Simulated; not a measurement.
Start from Br in a hypothetical, non-molecular layered structure (space group I4/mmm, No. 139; a = b = 2.839 Å, c = 14.776 Å). Real solid bromine consists of Br₂ molecules.

The values are results of r2SCAN+rVV10 (PAW, without spin-orbit coupling), not measurements.

One change was made to it. Results:

The excess energy per area of both faces (slab less bulk energy over the cell's area: twice a surface energy) amounts to 0.2 J/m² (uncertain by up to 0.08 J/m²); the thickness between the outermost nuclei comes out as 10.86 Å; the layer's space group (with vacuum) is P4/mmm (No. 123); the in-plane lattice parameter a stays 5.366 bohr; the band gap remains zero.

Problem. Which change produced these results? The slabs are cut from the bulk, and one layer here means a pair of flat square nets of atoms (two atoms per cell).
A. 1 layer
B. 2 layers
C. 4 layers
D. 3 layers

Solution. B, 2 layers. For comparison, the excess energy per area of both faces in the other runs: 4 layers gives 0.1 J/m²; 1 layer gives 0.2 J/m²; 3 layers gives 0.1 J/m².

The excess energy carries the mismatch between the slab's and the bulk's meshes. No symmetry-breaking start was tried, so stability is untested. The base started in Cmce and relaxed to I4/mmm at this level.
